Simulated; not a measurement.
## Relaxation of the atoms of a (100) slab of Cd (cut from a parent of space group no. 194; 4 atoms in the cell) at several settings

```
CELL_PARAMETERS angstrom
      2.95847     0.00000     0.00000
      0.00000     5.88593     0.00000
      0.00000     0.00000    19.41610
ATOMIC_POSITIONS crystal
  Cd 0.51755 0.23667 0.41433
  Cd 0.99886 0.75201 0.46023
  Cd 0.01530 0.24668 0.53973
  Cd 0.46829 0.76464 0.58570
```

Base: PBE. Its settings: kpoints.mp_grid.grid = 8 4 1; hamiltonian.xc = pbe; hamiltonian.pseudopotentials = {kind: paw} (the program's default PAW files); scf.occupations.method = gaussian; scf.occupations.width = 0.01 Ry.

Each line gives the change from the base single point and the result:

- atoms moved at random; relax: default → atoms; relax.f_tol: default → 0.005 eV/Å: pressure averaged over the cell with its vacuum -1.04 GPa; relaxation steps 11; free energy against the base single point -105.3 meV/atom.
- atoms moved at random; scf.convergence.dr2_threshold: default (1e-07 eV) → 0.001 eV; relax: default → atoms; relax.f_tol: default → 0.03 eV/Å: pressure averaged over the cell with its vacuum -1.01 GPa; largest force (vector length) 0.010 eV/Å; relaxation steps 8; free energy against the base single point -105.0 meV/atom.
- relax: default → atoms: pressure averaged over the cell with its vacuum -1.04 GPa; largest force (vector length) 0.008 eV/Å; relaxation steps 11; free energy against the base single point -105.3 meV/atom.

The starting cell comes from a database of computed structures (which also holds hypothetical and non-ambient phases and stackings), without a prior relaxation at this level. The slab is cut from that crystal, and its faces are unrelaxed in the base run only. Its atoms were displaced at random. The slab is very thin: in the relaxation to 0.03 eV/Å, its four atomic layers merge in pairs into two nearly flat ones, so the energy gained is not only that of undoing the random displacements. In the base run, forces exceed 1 eV/Å.

Keys are those of the program.
